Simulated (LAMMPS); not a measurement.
Consider a slab of CdTe (zinc blende) cut on the (110) plane, one half shifted rigidly along [001] and [1-10] of the cubic cell, atoms relaxed along the normal alone (0 K).

Method: classical force field (static), pair style sw, file CdTe.sw, run in LAMMPS.

Fault energy γ (mJ/m²); x and y are the two shifts in Å.
```
| .+%@@@@@%+. |
| :*%@@@@@%*: |
|.:*%@@@@@%*:.|
|:=#%%%%%%%#=:|
|=*%%%%#%%%%*=|
|+#%%#####%%#+|
|+#%%#####%%#+|
|+#%%#####%%#+|
|=*%%%%#%%%%*=|
|:=#%%%%%%%#=:|
|.:*%@@@@@%*:.|
| :*%@@@@@%*: |
| .+%@@@@@%+. |
```
Scale: ten equal steps from 0 (start of ' ') to 989 (end of '@'), in the order ' .:-=+*#%@'; x runs from 0.000 to 6.51, y from 0.000 (bottom) to 4.60 (top).

Read from the full data:
- largest energy on the surface: 989 mJ/m²
- largest energy on the line along [001]: 989 mJ/m²
